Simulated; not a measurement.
CdS: energy against volume

CdS (zinc blende, F-43m, 25.382 Å³/atom at rest, cube axes along x, y and z) under an equal strain ε along all three axes. r2SCAN in a plane-wave DFT program (PAW, default set), 500 eV, 10×10×10 Γ-centred mesh, Fermi-Dirac smearing 0.05 eV; ions are relaxed within the symmetry of each cell.

Here V stands for volume and E for E less E0.

```csv
volume (Å³/atom),E less E0 (meV/atom),pressure (GPa)
23.889,18.57,4.21
24.257,10.28,3.04
24.628,4.50,1.96
25.003,1.11,0.95
25.382,0.00,0.01
25.765,1.06,-0.87
26.151,4.15,-1.69
26.541,9.19,-2.44
26.936,16.07,-3.14
27.736,?,?
```

Taking the third-order Birch-Murnaghan form, a cubic in V^(-2/3) for E over the 9 complete rows: With u = V^(-2/3) - 0.1158, the rows have u = 0.0047595, 0.0035370, 0.0023355, 0.0011514, -0.0000158, -0.0011661, -0.0022969, -0.0034115, -0.0045130. Least squares gives E = 0.007 + 35.1·u + 804315·u² + 1688745·u³. Residuals (row less fit): -0.006, 0.012, 0.002, -0.006, -0.007, 0.003, 0.001, 0.009, -0.005; standard error 0.009 (degrees of freedom: 5). Its minimum lies at u = -0.0000218, so V0 = (0.1157782)^(-3/2) = 25.38. There d²E/du² = 1608000 and d³E/du³ = 1.013e7, so B0 = (4/9) × 25.38^(-7/3) × 1608000 × 0.160218 = 60.5 GPa (the last factor turns the table's units into GPa).

Q: What does the fit predict for E at V = 27.736, and how far is the calculated value from it?

A: u = -0.0066633, so E = 0.007 + 35.1 × (-0.0066633) + 804315 × (-0.0066633)² + 1688745 × (-0.0066633)³ = 34.985 meV/atom. The calculation gives 35.00 meV/atom, 0.015 meV/atom above the prediction (0.0 % of the range of E in the table). The row lies outside the fitted rows, so this is an extrapolation. From the scatter of the fitted rows alone, a prediction at this place has a standard error of 0.035 meV/atom, so the miss is 0.4 times that.

Other structures, which can take over under pressure, weren't tried. CdS is here a metastable form; wurtzite is the usual one. Rows are the converged runs of the series near zero and its far end; series whose fitted rows scatter by over a few per cent of the range, as at a crossing or softening among them, aren't shown in this form.
